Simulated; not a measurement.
Data:

```
CELL_PARAMETERS angstrom
      0.00000     1.77690     1.77690
      1.77690     0.00000     1.77690
      1.77690     1.77690     0.00000
ATOMIC_POSITIONS crystal
  C  0.50000 0.50000 0.50000
  C  0.75000 0.75000 0.75000
```

No spin polarisation.

All numbers come from PBEsol (plane waves to 420 eV, PAW, no spin-orbit coupling). k-mesh 16×16×16 (Γ-centred); smearing 0.05 eV (Fermi–Dirac).

Question: What is the computed electron mass?

Answer: 1.6 mₑ along k, 0.29 mₑ across (off the special points).

Question: What band gap does the calculation give?

Answer: 4.03 eV.

Question: What gap character does the calculation give?

Answer: Indirect, Γ → Γ–X (75 % along).

Effective masses come from finite differences of ±0.01 Å⁻¹. Along k means along the line from Γ to the band edge. Stability against distortions was not tested. The cell was made from Sn by this change: Sn → C. C (to Fd-3m) changed shape or symmetry markedly on relaxing and may have left the parent's structure type.

The program is an electronic-structure code.
